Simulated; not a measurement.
DFT, PBE, plane waves, the program's default PAW files, spin-polarised: CuCl2 (from the phase in space group 12, mp-30999), 3 atoms, spin-polarised from a ferromagnetic start (1 μB on Cu). Basis and mesh were picked for this test and aren't claimed converged.

```yaml
cell: 3.84, 3.84, 6.85 Å; 116.2, 116.2, 51°
task: single point
k mesh: 8×8×4
hamiltonian.xc: pbe
kind_of_files: paw
scf.occupations.method: fermi_dirac
scf.occupations.width: 0.05 eV
output.forces: true
magnetization.spin_polarized: true
binding of workers (--pin): off
k-point pools (--kpoint-pools): 1
memory maximum (--max-ram): 8GiB
accuracy: medium (default)
basis.precision: auto (default)
basis.xc_grid: 2 (default)
scf.eigensolver.kind: auto (default)
scf.convergence.dr2_threshold: 1e-07 (default)
scf.lower_state_search: light (default)
k-points after symmetry (for each spin): 78
bands_at_the_start: 21
electrons: 33
plane waves at Γ: 1335
cutoff (eV): 420
FFT grid: 27×27×48
symmetry_operations: 4
```

Settings of this run: scf.mixing.algorithm = anderson, scf.mixing.preconditioner = auto, scf.mixing.ndim = 1, scf.algorithm = auto; 4 threads.

| iteration | dr2 (eV) | Hψ |
|---|---|---|
| 1 | 7.02e0 | 14710 |
| 2 | 1.24e0 | 8250 |
| 3 | 8.10e-1 | 4993 |
| 4 | 4.84e-1 | 3426 |
| 5 | 3.19e-1 | 4123 |
| 6 | 2.21e-1 | 3751 |
| 7 | 1.60e-1 | 3457 |
| 8 | 1.18e-1 | 3530 |
| 9 | 8.96e-2 | 3521 |
| 10 | 6.89e-2 | 3391 |
| 11 | 5.36e-2 | 3292 |
| 12 | 4.21e-2 | 3276 |
| 13 | 3.34e-2 | 3292 |
| 14 | 2.67e-2 | 3300 |
| … | … | … |
| 40 | 1.61e-4 | 3284 |
| 41 | 1.33e-4 | 3284 |
| 42 | 1.10e-4 | 3284 |
| 43 | 9.07e-5 | 3284 |
| 44 | 7.50e-5 | 3276 |
| 45 | 6.19e-5 | 3276 |
| 46 | 5.11e-5 | 3276 |
| 47 | 4.22e-5 | 3276 |
| … | … | … |
| 72 | 3.56e-7 | 3276 |
| 73 | 2.94e-7 | 3276 |
| 74 | 2.43e-7 | 3276 |
| 75 | 2.01e-7 | 3276 |
| 76 | 1.66e-7 | 3276 |
| 77 | 1.37e-7 | 3276 |
| 78 | 1.13e-7 | 3276 |
| 79 | 9.35e-8 | 6488 |

It converged after 79 SCF iterations.

Q: Which change of one setting makes this cycle converge in far fewer steps?

A: One answer among several that fit: scf.mixing.ndim = not set (24 SCF iterations) or scf.mixing.ndim = 16 (24 SCF iterations) or scf.mixing.ndim = 4 (25 SCF iterations), all else kept. With more settings changed, the fewest of all runs of this system: scf.mixing.algorithm = auto (default), scf.mixing.preconditioner = none, scf.mixing.ndim = not set (12). In that run the program took: scf.eigensolver.kind band_cg, --slots 4. The first change moves the result by: energy under 0.001 meV/atom, forces (largest component) 0.038 meV/Å, magnetization under 0.001 μB/atom, absolute magnetization under 0.001 μB/atom. Counts are of single runs.

Keys are those of the program.
